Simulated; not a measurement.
Consider the following.

```
O2Si
1.0
    4.99265     0.00000     0.00000
    0.00000     4.99265     0.00000
    0.00000     0.00000     6.93393
Si O
4 8
Direct
  0.30134   0.30134   0.50000
  0.19866   0.80134   0.75000
  0.69866   0.69866   0.00000
  0.80134   0.19866   0.25000
  0.10643   0.23861   0.32011
  0.26139   0.60643   0.57011
  0.89357   0.76139   0.82011
  0.73861   0.39357   0.07011
  0.60643   0.26139   0.42989
  0.76139   0.89357   0.17989
  0.39357   0.73861   0.92989
  0.23861   0.10643   0.67989
```

Space group of this cell: P4_12_12. The cell is taken as given.

Calculation: r2SCAN (plane waves, PAW).

The current runs along the normal of the first two printed vectors; no spin-orbit coupling. Scaled by the factor s: all lengths (ions clamped). The meshes follow the cell: 6×6×6 and 6×6 across at s = 0.98, 6×6×6 and 6×6 across at s = 1.00, 6×6×4 and 6×6 across at s = 1.02.

| s | mean pressure (GPa) | slowest mid-gap decay constant κ (1/Å) |
|---|---|---|
| 0.98 | 12.1 | 0.561 |
| 1.00 | 0.1 | 0.545 |
| 1.02 | -9.2 | ? |

**Question.** Take the slope of the slowest mid-gap decay constant κ against ln s from the two given rows, extrapolate to s = 1.02, and say what the run there gives.

**Answer.** Slope = (0.561 − 0.545) / ln 0.98 = -0.792 1/Å. The line gives 0.545 + (-0.792) × ln 1.02 = 0.529 1/Å. The run gives 0.528 1/Å, 0.001 1/Å under the line, 8 % of the predicted step.
